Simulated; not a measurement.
## Mo(P,N): Mo$_{8}$N$_{7}$P

A 16-atom cell of Mo(P,N) started in the WC type structure, site fractions P 0.125, N 0.875, short-range order -0.14 in the first shell of the mixed sites (0 is random, a negative value favours unlike neighbours), space group Fmm2 at the end, an ordered arrangement that its symmetry holds.

The mixing enthalpy is taken against the end members in the WC type type (which need not be the stable form of MoP and MoN), relaxed in the same cell and mesh.

The numbers are results of PBE (plane waves to 420 eV, PAW), not measurements. Spin–orbit coupling is left out; the runs are not spin-polarised. Its k-point mesh 7×7×6, Fermi–Dirac width 0.05 eV.

| Item | Result |
|---|---|
| volume per atom | 10.79 Å³ |
| Mo–N bonds | 2.214 Å on average, from 2.137 to 2.353 (42) |
| Mo–P bonds | 2.342 Å on average, from 2.342 to 2.342 (6) |
| mixing enthalpy per site of the mixed sublattice | 199 meV |
| departure of the mean lattice parameter from Vegard's line | +0.4 % |

```xyz
16
Lattice="-2.9430 5.0764 -0.0007 -2.9430 -5.0764 -0.0007 2.9443 0.0000 5.7802" Properties=species:S:1:pos:R:3 pbc="T T T"
Mo    -1.4701    -2.4468     0.0548
Mo    -1.4729    -2.5136     2.8855
Mo    -2.8471    -0.0609     0.0487
Mo    -3.0381    -0.0609     2.8397
Mo    -0.0963    -0.0610     0.0499
Mo     0.0970    -0.0610     2.8399
Mo    -1.4695     2.5629     0.0036
Mo    -1.4722     2.6296     2.8343
N     -2.9426     3.3560     1.4442
N      0.0030    -1.6990     4.3340
N     -1.4721     0.8989     1.3730
P     -1.4705     0.8307     4.3343
N     -4.4132     0.8989     1.5155
N      1.4725     0.8385     4.3350
N     -2.9426    -1.7212     1.4442
N     -0.0010     3.3774     4.3353
```
